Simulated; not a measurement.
## Alloy series in MgO

Consider MgO in the rock salt structure (space group Fm-3m, No. 225; a = 4.2141 Å).

The other end (x = 1) is MgC in the rock salt structure (space group Fm-3m, No. 225; a hypothetical phase, not in the database extracts checked): 12.03 Å³/atom, gap zero; this end may not be an ambient phase.

C replaces a fraction x of O; each row is one arrangement (x, atoms in the cell, starting space group or random), fully relaxed.

Levels (PAW): PBEsol (420 eV, spin-orbit coupling left out); r2SCAN (500 eV, no spin-orbit coupling).

Pressures by level, all at the geometries relaxed with PBEsol:

| case | PBEsol | r2SCAN |
|---|---|---|
| base | 0.0 GPa | -1.1 GPa |
| x(C) = 0.25, 8 atoms, C2/m | 0.0 GPa | -0.6 GPa |
| x(C) = 0.25, 8 atoms, Pmmm | 0.0 GPa | -0.6 GPa |
| x(C) = 0.25, 8 atoms, Pm-3m | 0.0 GPa | … |
| x(C) = 0.75, 8 atoms, Pmmm | 0.0 GPa | … |

Problem. What belongs in the blanks?

Solution. 
- x(C) = 0.25, 8 atoms, Pm-3m, r2SCAN: -0.5 GPa
- x(C) = 0.75, 8 atoms, Pmmm, r2SCAN: 0.4 GPa

The magnetic state is the one reached from the starting moments; the real material's order can differ, and small cells can't hold many antiferromagnetic ones. Single points use the geometry relaxed with PBEsol. Their cutoffs differ, which shifts pressures a little. These are small ordered cells, not random alloys; other orderings at the same x differ. No phonon test of stability was made. Spin-polarised in the final run: PBEsol Mg4CO3 and r2SCAN Mg4CO3; the other runs are not. Mg4C3O has a high density of states at the Fermi level and may be magnetic at this level.
